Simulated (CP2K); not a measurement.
CP2K on O2 (C2/m, 2 atoms in the cell)

No slip was planted in this input, yet its SCF did not converge at the first settings. Method: DFT LDA (Pade form), GPW, DZVP-MOLOPT-SR-GTH basis, GTH-PADE potentials (GTH_POTENTIALS), without spin polarisation. The molecules in solid oxygen carry magnetic moments, so this is a non-magnetic state and not the ground state.

Input as run:

```
&GLOBAL
  PROJECT run
  RUN_TYPE ENERGY_FORCE
  PRINT_LEVEL MEDIUM
&END GLOBAL
&FORCE_EVAL
  METHOD Quickstep
  STRESS_TENSOR ANALYTICAL
  &DFT
    BASIS_SET_FILE_NAME BASIS_MOLOPT
    POTENTIAL_FILE_NAME GTH_POTENTIALS
    &QS
      METHOD GPW
      EPS_DEFAULT 1E-11
    &END QS
    &MGRID
      CUTOFF 450
      REL_CUTOFF 60
      NGRIDS 4
    &END MGRID
    &SCF
      SCF_GUESS ATOMIC
      EPS_SCF 1E-6
      MAX_SCF 100
      ADDED_MOS 4
      &DIAGONALIZATION
        ALGORITHM STANDARD
      &END DIAGONALIZATION
      &MIXING
        METHOD BROYDEN_MIXING
        ALPHA 0.2
        NBUFFER 8
        BETA 1.5
      &END MIXING
    &END SCF
    &KPOINTS
      SCHEME MONKHORST-PACK 7 7 5
    &END KPOINTS
    &XC
      &XC_FUNCTIONAL PADE
      &END XC_FUNCTIONAL
    &END XC
    &PRINT
      &MO
        EIGENVALUES T
        OCCUPATION_NUMBERS T
        NDIGITS 8
        FILENAME mo
        &EACH
          QS_SCF 0
        &END EACH
        ADD_LAST NUMERIC
      &END MO
      &MULLIKEN ON
      &END MULLIKEN
    &END PRINT
  &END DFT
  &SUBSYS
    &CELL
      A 3.31712900 0.00000000 0.00000000
      B 1.63415100 2.88667600 0.00000000
      C -2.07893700 -1.21205400 3.66528500
      PERIODIC XYZ
    &END CELL
    &COORD
      O       -0.19741015    -0.11509334     0.57020839
      O        3.06975315     1.78971534     3.09507661
    &END COORD
    &KIND O
      BASIS_SET DZVP-MOLOPT-SR-GTH-q6
      POTENTIAL GTH-PADE-q6
    &END KIND
  &END SUBSYS
  &PRINT
    &FORCES ON
    &END FORCES
    &STRESS_TENSOR ON
    &END STRESS_TENSOR
  &END PRINT
&END FORCE_EVAL
```

Output (repeated stretches shortened):

```
 SCF WAVEFUNCTION OPTIMIZATION

  Step     Update method      Time    Convergence         Total energy    Change
     1 NoMix/Diag. 0.20E+00      -     0.73586400       -31.9039655106 -3.19E+01
     2 Broy./Diag. 0.20E+00      -     0.01584978       -31.8106769582  9.33E-02
     3 Broy./Diag. 0.20E+00      -     0.03441202       -31.8692162040 -5.85E-02
     4 Broy./Diag. 0.20E+00      -     0.02344515       -31.8888428474 -1.96E-02
     5 Broy./Diag. 0.20E+00      -     0.01102848       -31.8808936778  7.95E-03
     6 Broy./Diag. 0.20E+00      -     0.02241880       -31.8632168678  1.77E-02
   [... 90 lines left out ...]
    97 Broy./Diag. 0.20E+00      -     0.01211782       -31.8519753239  5.12E-07
    98 Broy./Diag. 0.20E+00      -     0.01211855       -31.8519760261 -7.02E-07
    99 Broy./Diag. 0.20E+00      -     0.00007417       -31.8519755753  4.51E-07
   100 Broy./Diag. 0.20E+00      -     0.01211752       -31.8519766968 -1.12E-06
  Leaving inner SCF loop after reaching   100 steps.

  Overlap energy of the core charge distribution:               0.00000000052116
  Self energy of the core charge distribution:                -82.02388525635212
  Core Hamiltonian energy:                                     22.91885752532945
  Hartree energy:                                              33.87002618857788
   [... lines left out ...]
  Total energy:                                               -31.85197669681715
   [... lines left out ...]

 *******************************************************************************
 *   ___                                                                       *
 *  /   \                                                                      *
 * [ABORT]                                                                     *
 *  \___/     SCF run NOT converged. To continue the calculation regardless,   *
 *    |             please set the keyword IGNORE_CONVERGENCE_FAILURE.         *
 *  O/|                                                                        *
 * /| |                                                                        *
 * / \                                                            qs_scf.F:702 *
 *******************************************************************************

 ===== Routine Calling Stack =====

            4 scf_env_do_scf
            3 qs_energies
            2 qs_forces
            1 CP2K
Abort(1) on node 0 (rank 0 in comm 0): application called MPI_Abort(MPI_COMM_WORLD, 1) - process 0
```

Task: Which changes of the SCF settings fix it?

Result: One answer among several that fit: Convergence came with smearing switched on: SMEAR/METHOD: unset → FERMI_DIRAC; ELECTRONIC_TEMPERATURE: unset → 2320.9 K. This converges the non-magnetic state.

| change | ending | iterations | energy (eV/atom) | net moment (μB/atom) |
|---|---|---|---|---|
| MIXING/NBUFFER: 8 → 10 | not converged | 100 | – | – |
| CUTOFF: 450 Ry → 500 Ry; ADDED_MOS: 4 → 2; O/BASIS_SET: DZVP-MOLOPT-SR-GTH-q6 → SZV-MOLOPT-GTH-q6 | not converged | 100 | – | – |
| MIXING/ALPHA: 0.2 → 0.6 | not converged | 100 | – | – |
| SMEAR/METHOD: unset → FERMI_DIRAC; ELECTRONIC_TEMPERATURE: unset → 2320.9 K | converged | 15 | -433.5267 | – |

The starting cell comes from a database of computed structures (which also holds hypothetical and non-ambient phases and stackings), without a prior relaxation at this level. Its lattice was rescaled by up to half a per cent.
